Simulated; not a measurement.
**Effect of isotropic strain −3.00 % on PbS**

Consider PbS in the rock salt structure (space group Fm-3m, No. 225; a = 5.845 Å).

One thing is altered: an isotropic linear strain of −3.00 %; the atoms relax in the strained cell.

All numbers come from LDA, PAW, 420 eV (without spin-orbit coupling). Settings: 10×10×10 k-points, 0.05 eV Fermi–Dirac smearing.

| quantity | base | changed | shift |
|---|---|---|---|
| volume per atom | 24.96 Å³ | 22.78 Å³ | -2.18 Å³ |
| space group | Fm-3m (No. 225) | Fm-3m (No. 225) | – |
| shortest interatomic distance | 2.923 Å | 2.835 Å | -0.088 Å |
| energy relative to the base (free energy F) | 0 meV/atom | +45 meV/atom | +45 meV/atom |
| pressure | 0.0 kbar | 71.5 kbar | +71.5 kbar |
| band gap (at L in the base; in the changed cell the Fermi level lies in a band and the k-points sampled near L don't settle a gap) | 0.06 eV | not resolved | – |

Final structure:

```yaml
crystal:
  lattice:
    - [0.00000, 2.83483, 2.83483]
    - [2.83483, 0.00000, 2.83483]
    - [2.83483, 2.83483, 0.00000]
  atoms:
    - { symbol: Pb, position: [0.00000, 0.00000, 0.00000] }
    - { symbol: S, position: [0.50000, 0.50000, 0.50000] }
```

Spin-orbit coupling, missing from the scalar runs, can matter with Pb. No phonon test of stability was made. The zero or small gap of PbS can change with the level of theory.
